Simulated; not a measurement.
# Pressure series in CoPtO2

The reference is CoPtO2 (space group R-3m, No. 166; a = 2.854 Å, c = 17.899 Å (hexagonal axes); non-magnetic).

Cell and atoms are relaxed at each pressure.

Calculations: DFT with PBE, PAW potentials and a 420 eV plane-wave cutoff, no SOC.

Notes on the quantities. enthalpy: H = E + PV relative to the base's energy.

| variant | enthalpy | c/a ratio | volume per atom |
|---|---|---|---|
| base | – | 6.272 | 10.52 Å³ |
| pressure −2 GPa | -0.13 eV/atom | [?] | [?] |
| pressure −1 GPa | -0.07 eV/atom | 6.265 | 10.57 Å³ |
| pressure 0.3 GPa | +0.02 eV/atom | 6.274 | 10.51 Å³ |
| pressure 0.7 GPa | +0.05 eV/atom | 6.276 | 10.49 Å³ |
| pressure 1.5 GPa | +0.10 eV/atom | 6.281 | 10.45 Å³ |
| pressure 3 GPa | +0.20 eV/atom | 6.291 | 10.39 Å³ |
| pressure 5 GPa | +0.32 eV/atom | 6.303 | 10.30 Å³ |
| pressure 7.5 GPa | +0.48 eV/atom | 6.317 | 10.20 Å³ |
| pressure 10 GPa | +0.64 eV/atom | 6.331 | 10.11 Å³ |

Q: What belongs in the blanks?

A: 
- pressure −2 GPa, c/a ratio: 6.258
- pressure −2 GPa, volume per atom: 10.62 Å³

Load acts through the strain it causes; cell and atoms are relaxed under it. Whether these cells are dynamically stable was not tested. Competing high-pressure phases were not computed. Starting moments died away, wholly or in part, for the base; another magnetic solution may exist. No Hubbard U is applied and the magnetic state is the run's own (CoPtO2 not spin-polarised; CoPtO2 non-magnetic); other magnetic orders, which need larger cells, were not tried and can change the gap. The base started in P1 and relaxed to R-3m at this level. All final runs are without spin polarisation. An odd electron count without spin: CoPtO2.
